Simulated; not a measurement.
# Sr3SbN, pressure series

The parent structure is Sr$_{3}$SbN in the anti-perovskite structure (space group Pm-3m, No. 221; a = 5.207 Å; a cell from a computed database, its experimental status unchecked).

Cell and atoms are relaxed at each pressure.

Computed with PBE (plane waves to 420 eV, PAW, without spin-orbit coupling), earlier PAW set.

Two rows of this table had their results exchanged by mistake.

| pressure | volume per atom (Å³) | shortest distance (Å) | band gap |
|---|---|---|---|
| pressure −2 GPa | 29.64 | 2.646 | 0.37 eV |
| pressure −1 GPa | 20.31 | 2.333 | zero |
| pressure 0.9 GPa | 27.71 | 2.587 | 0.25 eV |
| pressure 2.1 GPa | 27.08 | 2.568 | 0.21 eV |
| pressure 4.5 GPa | 26.00 | 2.533 | 0.12 eV |
| pressure 9 GPa | 24.43 | 2.481 | zero |
| pressure 15 GPa | 22.88 | 2.427 | zero |
| pressure 22.5 GPa | 21.43 | 2.375 | zero |
| pressure 30 GPa | 28.89 | 2.624 | 0.33 eV |

Q: Which two?

A: The rows for pressure −1 GPa and pressure 30 GPa: the volume has to fall steadily with pressure, so 28.89 Å³ belongs to pressure −1 GPa and 20.31 Å³ to pressure 30 GPa.

A case with no gap was solved on a k-mesh chosen for an insulator, which is coarse for it. Spin-orbit coupling, missing from the scalar runs, can matter with Sb. Load acts through the strain it causes; cell and atoms are relaxed under it. Whether these cells are dynamically stable was not tested. Competing high-pressure phases were not computed. All final runs are without spin polarisation. A zero or small gap of Sr3SbN can be the functional's error rather than a property of the material.

The program is a quantum-chemistry and plane-wave code.
